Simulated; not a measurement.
zinc blende GaN, (001) cell, strained to SiC (GaN held in this type, which need not be the stable form; held in plane at the lattice of SiC): strain -3.71 and -3.71 % in plane, +3.67 % along the normal after relaxing.

```
CELL_PARAMETERS angstrom
      3.09705     0.00000     0.00000
      0.00000     3.09705     0.00000
      0.00000     0.00000     4.71558
ATOMIC_POSITIONS crystal
  Ga 0.00000 0.00000 0.00000
  N  0.50000 0.00000 0.25000
  Ga 0.50000 0.50000 0.50000
  N  0.00000 0.50000 0.75000
```

Levels used, each named beside its values: PBE (plane waves to 420 eV, PAW); r2SCAN (plane waves to 500 eV, PAW); PBE with spin-orbit coupling (plane waves to 420 eV, PAW); HSE06 (plane waves to 420 eV, PAW); HSE06 with spin-orbit coupling (plane waves to 420 eV, PAW). Geometries and values that name no level are of the first. Values not marked SOC have no spin–orbit coupling; PBE gaps are too small against experiment. Its k-point mesh 10×10×7, Fermi–Dirac width 0.01 eV. HSE06 ran on meshes of its own (6×6×4); its edges and gaps are taken over the mesh and over extra points off it, mostly where PBE has its edges.

All levels ran on one geometry.

```csv
level,mesh,gap (eV),valence edge over the mean potential (eV),conduction edge (eV)
PBE,10×10×7,1.64,4.62,6.27
r2SCAN,10×10×7,2.05,4.35,6.40
HSE06,6×6×4,(withheld),(withheld),(withheld)
PBE+SOC,10×10×7,1.64,4.63,6.27
HSE06+SOC,6×6×4,(withheld),(withheld),(withheld)
```

**Question.** Some entries are withheld; supply them.

**Answer.** 
- HSE06, gap (eV): 2.89
- HSE06, valence edge over the mean potential (eV): 3.79
- HSE06, conduction edge (eV): 6.68
- HSE06+SOC, gap (eV): 2.88
- HSE06+SOC, valence edge over the mean potential (eV): 3.80
- HSE06+SOC, conduction edge (eV): 6.68
